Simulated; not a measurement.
# AlAs with two functionals, pressure 45 GPa

Consider AlAs in the wurtzite structure (space group P6_3mc, No. 186; a = 4.0412 Å, c = 6.6434 Å; a model cell, its experimental status unchecked).

(Cell as relaxed with PBE.)

Levels (PAW, earlier PAW set): PBE (420 eV, no spin-orbit coupling); PBEsol (420 eV, no spin-orbit coupling).

Each level relaxes its own structure.

| base | PBE | PBEsol |
|---|---|---|
| volume per atom | 23.49 Å³ | 22.83 Å³ |
| lattice parameter a | 4.041 Å | 4.003 Å |
| band gap | 1.70 eV | 1.64 eV |

Modification: a hydrostatic pressure of 45 GPa.

| quantity | PBE | PBEsol |
|---|---|---|
| shift of the gap caused by the change | -0.57 eV | -0.69 eV |
| gap character | indirect, Γ → K | indirect, Γ → K |
| shortest interatomic distance | 2.218 Å | 2.207 Å |

PBE's shift of the gap caused by the change lies 0.128 eV above PBEsol's; PBE's shortest interatomic distance lies 0.011 Å above PBEsol's (0.5 %); the two agree on the gap character. Neither level is exact; PBEsol is the comparison here, not a measurement.

Load acts through the strain it causes; cell and atoms are relaxed under it. Stability against distortions was not tested. Competing high-pressure phases were not computed. This is not the structure that AlAs has at room temperature and ambient pressure.
